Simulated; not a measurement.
Input:

End structure of a constructed model of the (111) surface of fcc Cu, a pseudomorphic layer of Cr in the other hollow (bottom of the slab: a bare face, its two planes held):

```
CELL_PARAMETERS angstrom
      2.56680     0.00000     0.00000
     -1.28340     2.22291     0.00000
      0.00000     0.00000    29.00000
ATOMIC_POSITIONS crystal
  Cu 0.33333 0.66667 0.27776
  Cu 0.66667 0.33333 0.35003
  Cu 0.00000 0.00000 0.42207
  Cu 0.33333 0.66667 0.49438
  Cu 0.66667 0.33333 0.56663
  Cu 0.00000 0.00000 0.63967
  Cr 0.66667 0.33333 0.71304
```

Set-up: 7 atoms, 12.9 Å thick at the start with caps and adatoms (thin: gaps and levels are the slab's own); mesh 17x17x1; 0.1 eV smearing; dipole correction on; 2 atoms held, the rest relaxed; start symmetry kept, larger cells not searched; spin-polarised, no spin-orbit, no U. The starting ferromagnetic moment vanished, so the Cr layer is non-magnetic here; antiferromagnetic order, which is expected for Cr on Cu(111) and needs a larger cell, was not tried and could change the work function. In PBE it is, or lies within 0.01 eV a 1x1 cell of, the lowest of the 2 structures of its composition computed so far; subsurface sites and larger cells were not tried.

Question: Give the work function of the top face at the level PBE.

Answer: 5.47 eV
